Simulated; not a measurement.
Given:

```
CdSiP2
1.0
   -2.82205     2.82205     5.24998
    2.82205    -2.82205     5.24998
    2.82205     2.82205    -5.24998
Cd Si P
2 2 4
Cartesian
  0.00000   2.82205   2.62499
  0.00000   0.00000   0.00000
  2.82205   0.00000   2.62499
  0.00000   0.00000   5.24998
  1.41103   1.65191  -1.31249
  1.41103   1.17015   3.93748
  3.99220   1.41103   1.31249
 -1.17015   1.41103   6.56247
```

No spin polarisation.

A single point on CdSiP2, its geometry relaxed with PBEsol.

Calculations: r2SCAN (PAW; 500 eV plane waves; spin-orbit coupling left out). Settings: 8×8×8 k-points, 0.05 eV Fermi–Dirac smearing.

Problem. Predict the band gap and pressure.

Solution. 
- Band gap = 1.59 eV
- Pressure = 1.30 GPa

Single points use the geometry relaxed with PBEsol. Whether these cells are dynamically stable was not tested. The cell is CdSiP$_{2}$ in the chalcopyrite structure (space group I-42d, No. 122).
